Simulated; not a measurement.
**A computed series for LiCrO2: magnetic orders**

Take LiCrO$_{2}$ (space group R-3m, No. 166; a = 2.945 Å, c = 14.392 Å (hexagonal axes); ferromagnetic) as the base.

Each order is relaxed in cell and atoms; arrows give the starting signs on the magnetic atoms.

Level of theory: PBE/PAW, without spin-orbit coupling.

Notes on the quantities. gap character: in this cell's own zone, which can be folded; energy relative to the base: σ→0; the non-magnetic row to 0.01 eV only, as its k-mesh differs.

```csv
variant,band gap,gap character,largest site moment,energy relative to the base,volume per atom
base,1.15 eV,–,2.42 μB,0 meV/atom,9.01 Å³
"↑↓ start, q = (1/2, 1/2, 1/2), 8 atoms",___,"indirect, k = (0, 0.231, 0.231) in the run's primitive reciprocal basis → F",2.41 μB,0 meV/atom,9.00 Å³
"↑↓ start, q = (0, 0, 1/2), 8 atoms",1.56 eV,direct at M₂,2.29 μB,-26 meV/atom,8.83 Å³
non-magnetic,___,–,–,+0.20 eV/atom,___
"↑↓ start, q = (0, 1/2, 1/2), 8 atoms",1.49 eV,___,2.29 μB,-26 meV/atom,8.83 Å³
```

**Question.** What belongs in the blanks?

**Answer.** 
- ↑↓ start, q = (1/2, 1/2, 1/2), 8 atoms, band gap: 1.40 eV
- non-magnetic, band gap: zero
- non-magnetic, volume per atom: 8.14 Å³
- ↑↓ start, q = (0, 1/2, 1/2), 8 atoms, gap character: direct at A

The magnetic state is the one reached from the starting moments; the real material's order can differ, and small cells can't hold many antiferromagnetic ones. Whether these cells are dynamically stable was not tested. No Hubbard U is applied, and correlation can decide whether such a compound is a metal. Where the two band edges lie in opposite spin channels, the gap is a spin-flip gap. Spin-polarised in the final run: ↑↓ start, q = (1/2, 1/2, 1/2), 8 atoms, base, ↑↓ start, q = (0, 0, 1/2), 8 atoms and ↑↓ start, q = (0, 1/2, 1/2), 8 atoms; the other runs are not. k-point labels follow each cell's own Brillouin zone.
